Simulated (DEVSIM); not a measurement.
System: abrupt InP p-n junction, at 300 K.

```
layer (left to right)  material  thickness (μm)  Nd (cm⁻³)  Na (cm⁻³)  τn (s)  τp (s)
---------------------  --------  --------------  ---------  ---------  ------  ------
1                           InP            78.0          -     3.6e17  3.5e-9  3.5e-9
2                           InP            8.60     1.2e14          -  3.5e-9  3.5e-9
```

Left contact: ohmic. Right contact: ohmic. Voltage is applied to the left contact. Recombination: SRH at mid-gap, radiative, Auger. Mobility is μmin + (μ − μmin)/(1 + (N/Nref)^α).

Constants are typed, rounded textbook-type inputs, not results; the design itself was drawn at random and stands for no fabricated device. Values at 300 K.

```tsv
parameter	InP
gap (eV)	1.344
affinity (eV)	4.38
permittivity	12.5
Nc (cm⁻³)	5.7e17
Nv (cm⁻³)	1.1e19
μn (cm²/Vs)	5200
μp (cm²/Vs)	170
μn,min	400
μp,min	10
Nref,n	3e17
Nref,p	4.9e17
αn	0.47
αp	0.62
B (cm³/s)	1.2e-10
Cn (cm⁶/s)	9e-31
Cp (cm⁶/s)	9e-31
```

Simulated with DEVSIM: 1D drift-diffusion, Boltzmann statistics, complete ionisation; no tunnelling, impact ionisation, image-force lowering or self-heating.

The minority lifetime in layer 2 was swept, all else fixed.

```csv
minority lifetime in layer 2 (s),dark forward voltage at 100 A/cm² (V),dark forward voltage at 1 A/cm² (V)
1e-10,1.391,0.844
3.5e-10,1.377,0.847
1e-9,1.349,0.854
3.5e-9,1.303,0.867
1e-8,1.275,0.881
3.5e-8,1.262,0.900
1.1e-7,1.259,0.915
```

From the first row to the last the dark forward voltage at 100 A/cm² goes from 1.391 to 1.259. From the first row to the last the dark forward voltage at 1 A/cm² goes from 0.844 to 0.915.
